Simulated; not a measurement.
Reference: monolayer As in the puckered black-phosphorus structure (not the buckled honeycomb one), PBE, rigid bands (plane waves, PAW, scalar-relativistic); axes and stresses refer to this cell.

```yaml
crystal:
  lattice:
    - [4.76996, 0.00000, 0.00000]
    - [0.00000, 3.67829, 0.00000]
    - [0.00000, 0.00000, 18.28068]
  atoms:
    - { symbol: As, position: [0.57188, 0.00000, 0.56549] }
    - { symbol: As, position: [0.92812, 0.50000, 0.56549] }
    - { symbol: As, position: [0.42812, 0.00000, 0.43451] }
    - { symbol: As, position: [0.07188, 0.50000, 0.43451] }
```

* **hole conductivity mass**: 0.180 mₑ
* **hole mass along y**: 0.40 mₑ
* **electron conductivity mass**: 0.41 mₑ

Problem. Change: biaxial strain +1 %. What happens to hole conductivity mass, hole mass along y, electron conductivity mass?

Solution. hole conductivity mass goes up to 0.20 mₑ; hole mass along y goes up to 0.46 mₑ; electron conductivity mass falls to 0.157 mₑ.

Problem. Change: biaxial strain +2 %. What happens to hole conductivity mass, hole mass along y, electron conductivity mass?

Solution. hole conductivity mass increases to 0.25 mₑ; hole mass along y rises to 0.61 mₑ; electron conductivity mass falls to 0.111 mₑ.

Problem. Change: biaxial strain +3 %. What happens to hole conductivity mass, hole mass along y, electron conductivity mass?

Solution. hole conductivity mass increases to 0.32 mₑ; hole mass along y grows to 0.88 mₑ; electron conductivity mass decreases to 0.117 mₑ.

Problem. Change: biaxial strain +5 %. What happens to hole conductivity mass, hole mass along y, electron conductivity mass?

Solution. hole conductivity mass increases to 0.43 mₑ; hole mass along y grows to 1.43 mₑ; electron conductivity mass shrinks to 0.131 mₑ.

Masses are for dilute carriers at 300 K, harmonic means over the two in-plane directions unless an axis is named. Spin-orbit coupling is left out. The structure type is held under load, also where the real crystal would transform.
